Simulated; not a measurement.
## PBE against r2SCAN: Hf, Hf → Lu

The reference is Hf in the hcp (Mg type) structure (space group P6_3/mmc, No. 194; a = 3.2042 Å, c = 5.0691 Å).

(Cell as relaxed with PBE.)

Levels (PAW): PBE (420 eV, without spin-orbit coupling); r2SCAN (500 eV, no SOC).

Each level relaxes its own structure.

```
base                      PBE    r2SCAN
-------------------  --------  --------
volume per atom      22.54 Å³  22.35 Å³
lattice parameter a  320.4 pm  319.8 pm
band gap                 zero      zero
```

The change: Lu takes the place of Hf on all its sites, then cell and atoms are relaxed.

```tsv
quantity	PBE	r2SCAN
lattice parameter a	350.7 pm	?
c/a ratio	1.557	?
```

Problem. Given the PBE results, estimate those of r2SCAN.

Solution. 
- lattice parameter a, r2SCAN: 350.4 pm
- c/a ratio, r2SCAN: 1.556

PBE's lattice parameter a lies 0.3 pm above r2SCAN's (0.1 %). Neither level is exact; r2SCAN is the comparison here, not a measurement.

Whether these cells are dynamically stable was not tested. All final runs are without spin polarisation.
